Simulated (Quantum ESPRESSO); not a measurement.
Quantum ESPRESSO 7.5, DFT, PBE, plane waves, PseudoDojo 0.5 standard norm-conserving PBE (local tails restored to the Coulomb form): bcc W, atoms displaced, 2 atoms. Basis and mesh were picked for this test and aren't claimed converged.

```json
{
 "cell": "3.17, 3.17, 3.17 Å; 90, 90, 90°",
 "distance_to_the_nearest_atom": "2.69 to 2.69 Å",
 "task": "scf",
 "k mesh": "8×8×8",
 "ecutwfc": "74 Ry",
 "ecutrho": "296 Ry",
 "occupations": "smearing",
 "smearing": "mv",
 "degauss": "0.02 Ry",
 "conv_thr": "2e-09 Ry",
 "tprnfor": "true",
 "tstress": "false",
 "diagonalization": "david (default)",
 "mixing_mode": "plain (default)",
 "mixing_beta": "0.7 (default)",
 "mixing_ndim": "8 (default)",
 "k-points computed": "260",
 "bands": "18",
 "electrons": "28",
 "G-vectors of the density": "18349",
 "FFT grid": "36×36×36"
}
```

Machine A. It runs on a single node (AMD EPYC (Zen 5), 96 cores on 1 socket, no SMT, 12 L3 cache groups).

Machine B. It runs on a single node (Intel Xeon 6 (Granite Rapids), 96 cores on 1 socket, 2 hardware threads a core, 3 L3 cache groups, 3 NUMA nodes).

Each time is the median wall time of two to five repeats, run one at a time on the otherwise empty machine; start-up is included. Processes are pinned to neighbouring cores unless said otherwise. The build: conda-forge: Open MPI 5.0, OpenMP, OpenBLAS 0.3.34 (pthreads), FFTW, ScaLAPACK, ELPA; another build can shift the numbers. Scratch files lie in a memory file system.

All on 96 ranks. On machine A:

```json
[
 {"run": "-nk 96", "wall time on A": "3.6 s"},
 {"run": "-nk 24", "wall time on A": "2.9 s"},
 {"run": "-nk 1", "wall time on A": "25 s"},
 {"run": "-nk left out (the program takes 6)", "wall time on A": "4.3 s"},
 {"run": "-nk 2", "wall time on A": "10 s"},
 {"run": "-nk 48", "wall time on A": "3.2 s"},
 {"run": "-nk 8", "wall time on A": "3.8 s"},
 {"run": "-nk 16", "wall time on A": "3.4 s"}
]
```

**Question.** Predict the times on machine B.

**Answer.** 
| run | A | B | B over A |
|---|---|---|---|
| -nk 96 | 3.6 s | 2.9 s | 0.81 |
| -nk 24 | 2.9 s | 2.8 s | 0.99 |
| -nk 1 | 25 s | 20 s | 0.81 |
| -nk left out (the program takes 6) | 4.3 s | 3.7 s | 0.86 |
| -nk 2 | 10 s | 8.3 s | 0.82 |
| -nk 48 | 3.2 s | 2.9 s | 0.90 |
| -nk 8 | 3.8 s | 3.7 s | 0.96 |
| -nk 16 | 3.4 s | 3.5 s | 1.0 |

B takes 0.81 to 1.0 times the time of A. The shortest run is -nk 24 on both, with others too close to call.
